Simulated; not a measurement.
CdSe (F-43m), r2SCAN with spin-orbit coupling, rigid bands. Band gap 0.93 eV, N_c = 7.68e17 cm⁻³ and N_v = 3.12e19 cm⁻³ at 300 K, conductivity masses of 0.103 mₑ (electrons) and 0.788 mₑ (holes). Take k_BT = 0.02585 eV.

**Question.** What built-in voltage has an abrupt junction with N_A = 1e17 and N_D = 1e17 cm⁻³, all dopants ionised?

**Answer.** V_bi = E_g/e − (k_BT/e) ln(N_c N_v/(N_A N_D)) = 0.93 − 0.02585 × 7.78 = 0.73 V, for the computed gap.

**Question.** What thermal injection velocity √(2k_BT/πm) limits a ballistic channel?

**Answer.** 1.68e7 cm/s for electrons and 6.06e6 cm/s for holes, a ratio of √(m_h/m_e) = 2.77, for dilute carriers.

**Question.** Find the intrinsic carrier density and the intrinsic Fermi level.

**Answer.** n_i = √(N_c N_v) exp(−E_g/2k_BT) = 4.90e18 × exp(−17.99) = 7.6e10 cm⁻³. The level lies (k_BT/2) ln(N_v/N_c) = 48 meV from mid-gap (positive towards the conduction band). Each 0.1 eV added to the gap lowers n_i by a factor of 6.9.

Rigid bands with the computed gap; masses take one relaxation time for all states.
